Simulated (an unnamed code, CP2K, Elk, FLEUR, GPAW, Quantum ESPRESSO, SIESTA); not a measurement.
One structure in several programs: PdI2 (Pnnm, 6 atoms in the cell)

Self-consistent single point.

```
CELL_PARAMETERS angstrom
      7.04285     0.00000     0.00000
      0.00000     8.03338     0.00000
      0.00000     0.00000     3.90736
ATOMIC_POSITIONS crystal
  Pd 0.00000 0.00000 0.00000
  Pd 0.50000 0.50000 0.50000
  I  0.30319 0.35933 0.00000
  I  0.69681 0.64067 0.00000
  I  0.80319 0.14067 0.50000
  I  0.19681 0.85933 0.50000
```

All programs got the same cell, k-point mesh and kind of occupations (some realise fixed ones as a very narrow smearing) (in the unnamed code's words: kpoints.mp_grid.grid = 2 2 3; scf.occupations.method = fixed); potentials, basis and cutoffs are each program's usual ones.

| code | model | pressure (GPa) | largest force (eV/Å) | gap on the mesh (eV) | cutoff |
|---|---|---|---|---|---|
| CP2K | PBEsol, GPW, DZVP-MOLOPT-SR-GTH basis, GTH-PBE potentials (GTH_POTENTIALS) | -0.69 | 0.104 | 0.663 | grid 500 Ry |
| FLEUR | PBEsol, all-electron FLAPW (FLEUR), scalar-relativistic valence | – | 0.421 | 0.742 | Kmax 4.3 1/bohr |
| Quantum ESPRESSO | PBEsol, PseudoDojo standard norm-conserving (PBESOL) pseudopotentials | -2.54 | 0.449 | 0.741 | 85 Ry |
| Elk | PBEsol, all-electron FP-LAPW, Elk's shipped species files, APW+lo basis with extra local orbitals | – | – | 0.780 | rgkmax 7.5 |
| SIESTA | GGA PBEsol, numerical atomic orbitals DZP, PseudoDojo PBEsol standard norm-conserving potentials (rewritten from UPF to PSML) | -3.08 | 0.195 | 0.626 | grid 400 Ry |
| GPAW | PBEsol, GPAW PAW datasets PBEsol (made by gpaw-setup) | -2.01 | 0.315 | 0.733 | 600 eV |
| unnamed code | PBEsol, PAW files made with PBE | -2.49 | 0.438 | 0.751 | default |

A dash marks a value that a program does not give, or that is left out as unsure.

Gaps are read on the mesh. Another mesh or the band path gives a smaller gap, so these values are not converged in the mesh.

The spread over the programs that give each value: pressure within 2.39 GPa; largest force within 0.345 eV/Å; gap on the mesh within 0.154 eV.

The starting cell comes from a database of computed structures (which also holds hypothetical and non-ambient phases and stackings), without a prior relaxation at this level. Its lattice was rescaled by a random factor within 2.5 % of one. On the unnamed code's run: Spin-orbit coupling is off. Another mesh or the band path of this cell gives a smaller gap, so this value is not converged in the mesh.

**Question.** Why do the programs differ, and what cannot be compared?

**Answer.** Differences of this kind can come from the potentials, where these differ, and from what each basis and cutoff leave unconverged. The valence holds different numbers of electrons (CP2K 64, FLEUR 100, Quantum ESPRESSO 64, SIESTA 64, GPAW 60, the unnamed code 104). The zero of total energies and Fermi levels follows the potentials and each program's conventions, so they are not compared here. CP2K and SIESTA use small atom-centred bases, whose incompleteness enters pressures, forces and empty levels differently from a plane-wave cutoff. FLEUR and Elk treat all electrons, but the usual bases taken here (sphere radii, linearisation, local orbitals, empty states) were not tested for convergence, so the values are no reference for the others. The unnamed code's pressure is given at a fixed set of plane waves, as the other plane-wave codes print theirs. In the pressure, CP2K (by 1.81) lies more than 1 GPa from the median of the plane-wave programs. In the force vectors, CP2K (by 0.523), SIESTA (by 0.244) and GPAW (by 0.124) lie more than 0.08 eV/Å from the median of the plane-wave programs.

The shared mesh is coarse (it stands for a supercell whose shortest vector is 12 Å), so the values are not converged in it.

Left out of this page: ABINIT (with a known weakness of the program).

Keys are those of the unnamed code.
